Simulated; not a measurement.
Unnamed-code run on SiOs (P1, 8 atoms in the cell): self-consistent single point.

Computed with LDA (PW92), PAW files made with PBE (plane waves; the unnamed code).

The change in words: atoms moved at random. Reference geometry:
```
SiOs
1.0
    4.76599     0.00000     0.00000
    0.00000     4.76599     0.00000
    0.00000     0.00000     4.76599
Si Os
4 4
Direct
  0.16476   0.33524   0.66476
  0.33524   0.66476   0.16476
  0.66476   0.16476   0.33524
  0.83524   0.83524   0.83524
  0.87717   0.62283   0.37717
  0.62283   0.37717   0.87717
  0.37717   0.87717   0.62283
  0.12283   0.12283   0.12283
```

Reference input (self-consistent single point, DFT, LDA (PW92), plane waves, PAW files made with PBE): basis.ecutwfc = 420 eV; kpoints.mp_grid.grid = 6 6 6; hamiltonian.xc = lda; hamiltonian.pseudopotentials = {kind: paw} (the program's default PAW files); scf.occupations.method = fixed. This run's input differs from it in these lines:

Unnamed-code input:
```diff
@@ -6,10 +6,10 @@
   atoms:
-    - { symbol: Si, position: [0.164760, 0.335240, 0.664760] }
-    - { symbol: Si, position: [0.335240, 0.664760, 0.164760] }
-    - { symbol: Si, position: [0.664760, 0.164760, 0.335240] }
-    - { symbol: Si, position: [0.835240, 0.835240, 0.835240] }
-    - { symbol: Os, position: [0.877170, 0.622830, 0.377170] }
-    - { symbol: Os, position: [0.622830, 0.377170, 0.877170] }
-    - { symbol: Os, position: [0.377170, 0.877170, 0.622830] }
-    - { symbol: Os, position: [0.122830, 0.122830, 0.122830] }
+    - { symbol: Si, position: [0.169595, 0.323079, 0.653076] }
+    - { symbol: Si, position: [0.323000, 0.668514, 0.181691] }
+    - { symbol: Si, position: [0.663203, 0.161695, 0.337679] }
+    - { symbol: Si, position: [0.838467, 0.828335, 0.841198] }
+    - { symbol: Os, position: [0.872687, 0.630652, 0.365398] }
+    - { symbol: Os, position: [0.617839, 0.381376, 0.880125] }
+    - { symbol: Os, position: [0.393388, 0.878562, 0.603690] }
+    - { symbol: Os, position: [0.121820, 0.127787, 0.137142] }
 basis:
```

Log, with long lists cut:

```
SCF iter   1: F=—  HF=-46916.528268 eV  |F-HF|=—  |Δ(HF+E_count)|=         —  Δρ=5.97e-2  dr2=3.12e0  ethr=3.10e-3  ⟨swp⟩=4.9  Hψ=18363  notcnv=0  defer=663
all-band conjugate gradients solve this SCF's bands
preconditioner: auto → Resta (q_TF=auto, 2.594 Å⁻¹)
SCF iter   2: F=—  HF=-46915.720149 eV  |F-HF|=—  |Δ(HF+E_count)|=   8.08e-1  Δρ=3.30e-2  dr2=1.01e0  ethr=3.10e-3  ⟨swp⟩=2.1  Hψ=6742  notcnv=0  defer=669
   [... lines left out ...]
SCF iter   6: F=—  HF=-46915.359732 eV  |F-HF|=—  |Δ(HF+E_count)|=   2.40e-4  Δρ=5.11e-4  dr2=5.61e-4  ethr=1.82e-6  ⟨swp⟩=2.0  Hψ=7647  notcnv=0  defer=671
SCF iter   7: F=—  HF=-46915.359668 eV  |F-HF|=—  |Δ(HF+E_count)|=   6.36e-5  Δρ=1.46e-4  dr2=2.90e-5  ethr=7.01e-7  ⟨swp⟩=2.1  Hψ=6422  notcnv=0  defer=429
SCF iter   8: F=—  HF=-46915.359668 eV  |F-HF|=—  |Δ(HF+E_count)|=   8.90e-7  Δρ=3.22e-5  dr2=1.17e-6  ethr=3.62e-8  ⟨swp⟩=2.5  Hψ=8236  notcnv=0  defer=315
SCF iter   9: F=-46915.359667 eV  HF=-46915.359667 eV  |F-HF|=1.58e-8  |Δ(HF+E_count)|=   2.24e-7  Δρ=5.32e-6  dr2=3.08e-8  ethr=1.25e-10  ⟨swp⟩=9.8  Hψ=25773  notcnv=0
SCF 1 converged in 9 iterations: F = -46915.359667 eV  dr2 = 3.08e-8
Free energy (F): -46915.359667 eV
Internal energy: -46915.359667 eV  (E = F + TS)
E sigma→0 (E₀):  -46915.359667 eV
Fermi energy:    18.815387 eV
--- Forces (eV/Å), atoms counted from 1 ---
  atom   1  Si    -0.52988765     0.53986557     0.44712567
  atom   2  Si     0.97809982    -0.93133191    -1.96510307
  atom   3  Si     0.69102672     1.09260200    -0.87467113
  atom   4  Si     0.14136423     0.31343557    -0.11490686
  atom   5  Os     0.40654851    -0.74424733     1.72007862
  atom   6  Os    -0.05591876    -0.03798321    -0.44671845
  atom   7  Os    -1.53543061    -0.43468270     3.23215616
  atom   8  Os    -0.09578424     0.20233167    -1.99795203
--- Stress (GPa, compression-positive) ---
       -2.857912       1.332795      -1.851136
        1.332795      -2.557913      -0.376737
       -1.851136      -0.376736      -5.473489
  P = ⅓ Tr σ = -3.6298 GPa (-36.298 kbar)
  The stress holds the Pulay correction. Without it, at fixed plane waves, as pw.x and ABINIT print it: P = -3.6909 GPa
```

The run converged in 9 iterations. Against the reference run the free energy goes up by 63.2 meV/atom, the pressure goes from -6.77 to -3.63 GPa, the largest force goes from 0.070 to 3.605 eV/Å and the gap on the mesh goes from 0.512 to 0.214 eV.

The starting cell comes from a database of computed structures (which also holds hypothetical and non-ambient phases and stackings), without a prior relaxation at this level. For this run, on top of that: atoms moved at random. Spin-orbit coupling is off. Spin polarisation is off. With a pressure of about -4 GPa the cell is away from its equilibrium volume at this level. Forces in this geometry exceed 1 eV/Å. The unnamed code's pressure includes its estimate of the finite-basis (Pulay) stress.
